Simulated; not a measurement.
**Variants of one calculation on Ga2O3 (P1, 10 atoms in the cell)**

```
CELL_PARAMETERS angstrom
      2.49870     1.44263     4.48355
     -2.49870     1.44263     4.48355
      0.00000    -2.88525     4.48355
ATOMIC_POSITIONS crystal
  Ga 0.85643 0.85919 0.85097
  Ga 0.14116 0.14536 0.14669
  Ga 0.64003 0.64157 0.64182
  Ga 0.35870 0.35585 0.35365
  O  0.74977 0.45131 0.04938
  O  0.24988 0.55887 0.94851
  O  0.05524 0.74755 0.45138
  O  0.94728 0.25098 0.55114
  O  0.44594 0.05027 0.75500
  O  0.55558 0.93905 0.25147
```

Base run A: PBE0, PAW files made with PBE run with an electronic-structure code, self-consistent single point.

Its settings: basis.ecutwfc = 420 eV; kpoints.mp_grid.grid = 3 3 3; hamiltonian.xc = pbe0; hamiltonian.pseudopotentials = {kind: paw} (the program's default PAW files); scf.occupations.method = fixed.

The starting cell comes from a database of computed structures (which also holds hypothetical and non-ambient phases and stackings), without a prior relaxation at this level. Its atoms were displaced at random from the sites of space group no. 167. The program's pressure includes its estimate of the finite-basis (Pulay) stress.

ΔF is the free energy per atom less that of run A. A dash stands where there is no value to compare (another energy zero or no entropy term, no result, no spin, no clean gap, or a mesh too coarse for one). Absolute energies have different zeros for different potentials, functionals, Hubbard and dispersion terms and are not compared across them.

Runs C sample the zone with one or two k-points, far too few for so small a cell.

Runs:
- B: hamiltonian.xc: pbe0 → hse06 [HSE06]
- C: kpoints.mp_grid.grid: 3 3 3 → 1 1 1; kpoints.mp_grid.shift: default → 0.5 0.5 0.5
- D: scf.convergence.dr2_threshold: default (1e-07 eV) → 1e-05 eV
- E: scf.exx.singularity: default → gygi_baldereschi
- F: scf.mixing.algorithm: default (the program chose MSR1) → broyden; scf.mixing.beta: default → 0.5

```json
[
 {"run": "A", "ΔF (meV/atom)": "0.00", "pressure (GPa)": "-1.55", "largest force (eV/Å)": "0.622", "gap on the mesh (eV)": "5.307", "k-points": "14"},
 {"run": "B", "ΔF (meV/atom)": "–", "pressure (GPa)": "-1.44", "largest force (eV/Å)": "0.633", "gap on the mesh (eV)": "4.582", "k-points": "14"},
 {"run": "C", "ΔF (meV/atom)": "-186.0", "pressure (GPa)": "-4.71", "largest force (eV/Å)": "0.753", "gap on the mesh (eV)": "8.885", "k-points": "1"},
 {"run": "D", "ΔF (meV/atom)": "0.00", "pressure (GPa)": "-1.55", "largest force (eV/Å)": "0.622", "gap on the mesh (eV)": "5.307", "k-points": "14"},
 {"run": "E", "ΔF (meV/atom)": "–", "pressure (GPa)": "-1.64", "largest force (eV/Å)": "0.621", "gap on the mesh (eV)": "5.338", "k-points": "14"},
 {"run": "F", "ΔF (meV/atom)": "0.00", "pressure (GPa)": "-1.55", "largest force (eV/Å)": "0.622", "gap on the mesh (eV)": "5.307", "k-points": "14"}
]
```

Run B against A: The pressure goes from -1.55 to -1.44 GPa, the largest force goes from 0.622 to 0.633 eV/Å and the gap on the mesh goes from 5.307 to 4.582 eV.

Run D against A: The free energy hardly moves (within 1 meV/atom), the pressure stays at -1.55 GPa, the largest force stays at 0.622 eV/Å and the gap on the mesh stays at 5.307 eV.

Run E against A: The pressure hardly changes (-1.55 to -1.64 GPa), the largest force moves little (0.622 to 0.621 eV/Å) and the gap on the mesh goes from 5.307 to 5.338 eV.

Left out of this page: 1 run of the series held back from this collection.

Keys are those of the program.
